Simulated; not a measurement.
Base system: Ag in the fcc (Cu type) structure (space group Fm-3m, No. 225; a = 4.149 Å).

The other end (x = 1) is Cu in the fcc (Cu type) structure (space group Fm-3m, No. 225): 11.96 Å³/atom, gap zero.

Computed with PBE, no spin-orbit coupling.

Before the change:

```
Quantity           Result
---------------  --------
Volume per atom  17.85 Å³
```

Now apply this change: a fraction x = 0.75 of the Ag sites is given to Cu, ordered in a cell of 4 atoms (starting symmetry Pmmm) and fully relaxed.

Tabulated Pauling electronegativity and covalent radius: Ag 1.93, 1.45 Å; Cu 1.90, 1.32 Å.

Starting cell:

```xyz
4
Lattice="0.0000 -1.8865 -1.8865 -3.7731 0.0000 0.0000 0.0000 3.7731 -3.7731" Properties=species:S:1:pos:R:3 pbc="T T T"
Cu     0.0000     0.0000     0.0000
Cu    -1.8865     1.8865    -3.7731
Ag     0.0000     1.8865    -1.8865
Cu    -1.8865     0.0000    -1.8865
```

Question: What happens to the mixing energy and volume per atom?

Answer: The mixing energy is +0.08 eV/atom (to 0.01 eV only: unlike meshes or grids); the volume per atom falls by 4.35 Å³ to 13.50 Å³.

Each cell is one ordered arrangement of few atoms, which overstates ordering effects compared with a random alloy. Stability against distortions was not tested. All final runs are without spin polarisation.
